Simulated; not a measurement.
Nb₂C (P-3m1, No. 164; start mp-2318): properties by level of theory

```json
[
 {"level (code)": "PBE", "lattice constant a (Å)": "3.138", "c axis length (Å)": "4.988"},
 {"level (code)": "PBE-D3(BJ)", "lattice constant a (Å)": "3.108", "c axis length (Å)": "4.938"},
 {"level (code)": "PBE-D4", "lattice constant a (Å)": "3.122", "c axis length (Å)": "4.958"}
]
```

Caveats: the relaxation could not lower the start's symmetry, so the cell can be a saddle point above a distorted one (PBE, PBE-D3(BJ), PBE-D4). The program's density-functional and Hartree–Fock values are scalar-relativistic unless marked +SOC, with PAW data made under PBE.

Static lattice: no zero-point or thermal effects.

A start named mp-… is a Materials Project structure, which can be a computed phase never made.

The program is an electronic-structure code.
